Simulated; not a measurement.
Start from MoTe$_{2}$ in the 2H-MoS2 type structure (space group P6_3/mmc, No. 194; a = 3.4967 Å, c = 13.6973 Å; layered, stacked along the Cartesian z axis).

It is then changed as follows: a free-standing slab of 3 layers (9 atoms, 3 a layer) is cut normal to the stacking axis, with 15 Å of vacuum and the in-plane cell relaxed.

Levels (PAW, earlier PAW set): PBE-D3(BJ) (420 eV, without spin-orbit coupling); r2SCAN (500 eV, no spin-orbit coupling); HSE06 (420 eV, no spin-orbit coupling).

One geometry, relaxed with PBE-D3(BJ), under each level:

```tsv
level	band gap	lowest conduction level above the VBM at special points
PBE-D3(BJ)	0.72 eV	K 1.01 eV; M 1.29 eV; Γ 2.90 eV
r2SCAN	0.86 eV	K 1.11 eV; M 1.38 eV; Γ 3.03 eV
HSE06	1.12 eV	K 1.44 eV; M 1.77 eV; Γ 3.49 eV
```

Single points use the geometry relaxed with PBE-D3(BJ). HSE06 was sampled on its mesh, a few special points and the semilocal edge points, so its gap is an upper bound. With Te present, leaving out spin-orbit coupling can change the band edges. Whether these cells are dynamically stable was not tested. The program warned that a D3 coordination switch lies within reach, so dispersion energies are less smooth here. Labels are those of the standard path for the cell's own space group.
